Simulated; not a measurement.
Consider this model of amorphous Zr39O78H4 on silicon (001). Atoms 1 to 56 are the crystal's; the lateral cell is the crystal's, and c was relaxed.

```
CELL_PARAMETERS angstrom
     10.94000     0.00000     0.00000
      0.00000    10.94000     0.00000
      0.00000     0.00000    23.08380
ATOMIC_POSITIONS crystal
  Si 0.00459 0.23139 0.02590
  Si 0.27468 0.93827 0.01356
  Si 0.98835 0.69953 0.00961
  Si 0.27410 0.51090 0.00163
  Si 0.54157 0.20387 0.00656
  Si 0.69518 0.05815 0.02168
  Si 0.43761 0.78579 0.00480
  Si 0.73751 0.50737 0.04265
  Si 0.11068 0.40035 0.06694
  Si 0.36046 0.12342 0.05583
  Si 0.10668 0.85076 0.06435
  Si 0.36665 0.63363 0.07127
  Si 0.60292 0.35973 0.07359
  Si 0.85113 0.13406 0.07975
  Si 0.60115 0.87963 0.05918
  Si 0.86604 0.64064 0.08794
  Si 0.98611 0.99128 0.12368
  Si 0.23884 0.25721 0.11917
  Si 0.98739 0.49729 0.13762
  Si 0.23022 0.73945 0.12986
  Si 0.48168 0.00249 0.12315
  Si 0.72790 0.25402 0.13815
  Si 0.48156 0.49812 0.13008
  Si 0.71705 0.76168 0.12873
  Si 0.11428 0.12714 0.17839
  Si 0.35245 0.37280 0.18936
  Si 0.11692 0.61934 0.19325
  Si 0.35835 0.87256 0.18441
  Si 0.59968 0.12160 0.18980
  Si 0.85805 0.37261 0.19280
  Si 0.60678 0.62455 0.18789
  Si 0.85013 0.87833 0.18431
  Si 0.98178 0.23385 0.24296
  Si 0.23743 0.00635 0.24115
  Si 0.98777 0.75813 0.23927
  Si 0.23031 0.48995 0.25503
  Si 0.47658 0.24815 0.25024
  Si 0.72531 0.99392 0.24669
  Si 0.47919 0.74296 0.24727
  Si 0.73380 0.50163 0.24710
  Si 0.08842 0.36118 0.30778
  Si 0.35522 0.11863 0.31152
  Si 0.10642 0.88629 0.29828
  Si 0.35939 0.62159 0.31109
  Si 0.62411 0.35969 0.30456
  Si 0.87100 0.09605 0.30257
  Si 0.59775 0.87336 0.30797
  Si 0.87052 0.63082 0.29696
  Si 0.99513 0.98899 0.37251
  Si 0.19556 0.21773 0.36326
  Si 0.95847 0.49714 0.36390
  Si 0.23759 0.76989 0.35468
  Si 0.46923 0.98032 0.37487
  Si 0.72356 0.19849 0.35312
  Si 0.46325 0.51936 0.38845
  Si 0.74606 0.75063 0.35274
  Zr 0.16427 0.87323 0.75359
  Zr 0.19023 0.59575 0.68765
  Zr 0.64572 0.10215 0.47264
  Zr 0.73111 0.51805 0.71467
  Zr 0.58275 0.35999 0.84329
  Zr 0.10629 0.12062 0.48297
  Zr 0.64815 0.80435 0.81191
  Zr 0.64512 0.01787 0.67949
  Zr 0.95689 0.32962 0.70843
  Zr 0.05050 0.46502 0.95801
  Zr 0.35237 0.32295 0.49060
  Zr 0.95690 0.04560 0.63315
  Zr 0.13877 0.35298 0.59249
  Zr 0.84418 0.34035 0.48233
  Zr 0.01061 0.60814 0.80818
  Zr 0.12297 0.13599 0.92012
  Zr 0.21531 0.32829 0.81153
  Zr 0.42306 0.45607 0.63430
  Zr 0.86184 0.80115 0.71265
  Zr 0.40881 0.03183 0.53495
  Zr 0.94016 0.88476 0.47796
  Zr 0.23810 0.83930 0.46382
  Zr 0.44874 0.64344 0.52493
  Zr 0.25384 0.77306 0.90477
  Zr 0.52184 0.58046 0.92816
  Zr 0.63004 0.06564 0.89036
  Zr 0.37991 0.04430 0.80741
  Zr 0.13134 0.57841 0.48147
  Zr 0.37395 0.82139 0.63551
  Zr 0.87382 0.57398 0.58324
  Zr 0.42632 0.57517 0.79518
  Zr 0.92394 0.87607 0.88019
  Zr 0.38005 0.27797 0.91836
  Zr 0.69982 0.28287 0.62099
  Zr 0.36765 0.14958 0.68229
  Zr 0.68969 0.87454 0.56505
  Zr 0.72487 0.63487 0.46307
  Zr 0.76635 0.28532 0.95162
  Zr 0.80392 0.60108 0.93218
  O  0.72756 0.24362 0.53620
  O  0.85021 0.48228 0.41779
  O  0.04887 0.70916 0.72780
  O  0.16744 0.32960 0.90087
  O  0.94312 0.52795 0.88108
  O  0.49238 0.17950 0.85432
  O  0.26999 0.89049 0.82653
  O  0.28753 0.76890 0.71180
  O  0.23508 0.21723 0.54311
  O  0.38416 0.39541 0.83658
  O  0.68409 0.44657 0.90795
  O  0.00489 0.28348 0.50789
  O  0.34632 0.01090 0.61871
  O  0.84292 0.41243 0.63207
  O  0.72777 0.92106 0.74386
  O  0.22547 0.95348 0.94282
  O  0.56951 0.42827 0.36375
  O  0.08144 0.44686 0.67096
  O  0.75314 0.93272 0.86471
  O  0.61074 0.73006 0.52079
  O  0.81108 0.91230 0.63388
  O  0.38527 0.65909 0.87391
  O  0.00827 0.94330 0.70271
  O  0.48483 0.19513 0.50302
  O  0.07447 0.54274 0.40459
  O  0.72643 0.68462 0.74977
  O  0.61477 0.10626 0.38129
  O  0.77566 0.23136 0.42198
  O  0.17126 0.52396 0.78786
  O  0.66222 0.60029 0.99522
  O  0.26357 0.01984 0.48130
  O  0.82582 0.65838 0.65527
  O  0.29721 0.65303 0.47810
  O  0.44336 0.45511 0.54372
  O  0.59009 0.47430 0.77126
  O  0.56084 0.87378 0.63649
  O  0.05454 0.27523 0.77267
  O  0.81076 0.77670 0.41924
  O  0.03695 0.51778 0.55533
  O  0.18886 0.73719 0.61848
  O  0.76246 0.49461 0.52194
  O  0.54831 0.19031 0.64875
  O  0.67146 0.68872 0.88262
  O  0.34597 0.87248 0.38645
  O  0.26004 0.15081 0.85753
  O  0.08499 0.11800 0.38767
  O  0.25456 0.01794 0.72920
  O  0.01827 0.02583 0.87286
  O  0.20069 0.59461 0.94915
  O  0.76561 0.07785 0.95582
  O  0.60936 0.44403 0.64936
  O  0.36357 0.43555 0.42231
  O  0.39493 0.44999 0.96371
  O  0.50038 0.73117 0.77559
  O  0.37610 0.83441 0.54105
  O  0.89708 0.77621 0.95450
  O  0.96338 0.26524 0.95309
  O  0.76754 0.97366 0.49852
  O  0.89669 0.77996 0.80518
  O  0.31175 0.30878 0.63828
  O  0.35456 0.52239 0.71062
  O  0.43629 0.64908 0.61413
  O  0.10217 0.12297 0.00691
  O  0.80142 0.14767 0.66091
  O  0.52227 0.94339 0.84277
  O  0.89992 0.49341 0.75347
  O  0.49356 0.04584 0.73216
  O  0.00813 0.01207 0.55025
  O  0.03753 0.21471 0.64087
  O  0.07734 0.75440 0.49699
  O  0.72091 0.22815 0.86970
  O  0.32958 0.22972 0.75677
  O  0.83867 0.72613 0.53089
  O  0.84365 0.44678 0.99214
  O  0.09086 0.74801 0.86252
  O  0.22853 0.24809 0.43238
  O  0.50067 0.98194 0.44768
  O  0.53867 0.58990 0.44365
  H  0.67210 0.64125 0.37633
  H  0.76365 0.32805 0.72277
  H  0.21986 0.43647 0.52097
  H  0.15109 0.73385 0.58028
```

Method: PBE, scalar-relativistic without spin-orbit coupling (plane waves to 420 eV, PAW).

The film was packed at random, melted and quenched on the CHGNet potential while the crystal's atoms were held, annealed with the faces free, and all was then relaxed with DFT. O atoms were pushed apart under 1.9 Å during the dynamics, to hinder bonds among them. The hot cell started wider than the set density and was brought back towards it in steps. It is the lowest in DFT energy of 8 quenches. It is a model cell: composition and starting density were chosen by hand. No dispersion term was used.

Neighbours within Si-Si 2.60 Å, Si-Zr 2.93 Å, Si-O 1.98 Å, Si-H 1.70 Å, Zr-Zr 3.41 Å, Zr-O 2.64 Å, Zr-H 2.27 Å, O-O 1.58 Å, O-H 1.16 Å, H-H 0.90 Å count as bonded. Two cations that share two anions don't count as bonded, nor two that share one unless they lie closer than Si-Si 2.38 Å, Si-Zr 2.85 Å, Zr-Zr 3.32 Å.

Q: Which bonds join crystal and film, and how many per nm² of interface (two interfaces a cell)?

A: Si-O: 24 (10.0 per nm²), Si-Zr: 7 (2.9 per nm²), Si-H: 1 (0.4 per nm²).

Q: Give the coordination and bond lengths of the film's atoms.

A: 
```yaml
Mean coordination of Zr by anions: 5.46 (1 with 4, 21 with 5, 15 with 6, 2 with 7); 19 close contacts or bonds to cations besides
Mean coordination of O: 3.05 (8 with 2, 58 with 3, 12 with 4)
Mean coordination of H: 2.00 (1 with 1, 2 with 2, 1 with 3)
Mean Zr-O bond: 2.153 Å (spread 0.118 Å, 213 counted)
Mean Zr-Zr close contact: 3.237 Å (spread 0.060 Å, 6 counted)
Mean Zr-H bond: 2.084 Å (spread 0.037 Å, 6 counted)
Bond angle at Zr: mean 101.9°, spread 29.3°
Bond angle at O: mean 114.9°, spread 18.9°
```

Q: How many Si atoms have 0, 1, 2, 3 and 4 or more oxygen neighbours?

A: 0: 41, 1: 7, 2: 7, 3: 1.
